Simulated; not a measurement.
The starting structures come from a database of crystals and need not be the phases stable at ambient conditions.

By PBEsol, the system below comes out a metal.

Crystal: TiCo₃ (Pm-3m, Cu3Au type, not sure to be the ambient phase, 4 atoms a cell, 11.5 Å³ an atom, -6 GPa at this level); planes in its conventional cell. The magnetic order was set at the start: Co moments parallel, with a smaller opposite moment on Ti.

These are PBEsol (plane waves, PAW) values and carry that method's errors.

G/A = (e²/h) × open channels of both spins per area, as a mean over 0.1 eV about the Fermi level, without spin-orbit coupling, for the cells as given.

```json
[
 {"plane": "(001)", "area (Å²)": "12.9", "G/A (10¹⁵ S/m²)": "0.96"},
 {"plane": "(111)", "area (Å²)": "22.3", "G/A (10¹⁵ S/m²)": "?"},
 {"plane": "(110)", "area (Å²)": "18.2", "G/A (10¹⁵ S/m²)": "?"}
]
```

### Question
Some entries are withheld; supply them.

### Answer

- (111), G/A (10¹⁵ S/m²): 0.99
- (110), G/A (10¹⁵ S/m²): 0.98

The conductance is nearly the same along all three normals. The k-meshes differ between the planes, so differences this small don't rank them.
